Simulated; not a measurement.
Start from Cu in the fcc (Cu type) structure (space group Fm-3m, No. 225; relaxed with 0.1 eV smearing).

```
Cu
1.0
    0.00000     1.75918     1.75918
    1.75918     0.00000     1.75918
    1.75918     1.75918     0.00000
Cu
1
Direct
  0.00000   0.00000   0.00000
```

Cartesian axes are those of the cell as printed.

Method: LDA, PAW, cutoff 420 eV, without spin-orbit coupling.

Base values:

Shortest interatomic distance: 2.488 Å

One thing is altered: uniaxial strain ε_zz = +1.50 %, all other strain components held at zero; the atoms relax in the strained cell.

### Question
Estimate the effect on the stress.

### Answer
The stress (xx, yy, zz, yz, xz, xy; compression positive) is (-2.4, -2.4, -3.4, 0.0, 0.0, 0.0) GPa.

### Question
Predict the new energy relative to the base.

### Answer
The energy increases by 1.7 meV/atom.

Stability against distortions was not tested. All final runs are without spin polarisation.
